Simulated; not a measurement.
Nb2CS: element substitutions

Consider Nb₂CS (space group P6_3/mmc, No. 194; a = 3.268 Å, c = 11.563 Å; a cell from a computed database, its experimental status unchecked).

Each row replaces one element on all its sites; cell and atoms are relaxed.

All numbers come from PBEsol, PAW, 420 eV (without spin-orbit coupling).

| change | c/a ratio | volume per atom |
|---|---|---|
| base | 3.538 | 13.37 Å³ |
| C → Be | 3.454 | 14.37 Å³ |
| C → Pb | 4.926 | 18.23 Å³ |
| C → B | 3.459 | 13.79 Å³ |

Whether these cells are dynamically stable was not tested. As relaxed here, BeNb2S and Nb2PbS are hypothetical phases, not in the database extracts checked. For Nb2BS in this form, whether it has been made was not checked. All final runs are without spin polarisation. Nb2PbS changed shape or symmetry markedly on relaxing and may have left the parent's structure type. Nb2PbS has a high density of states at the Fermi level and may be magnetic at this level.
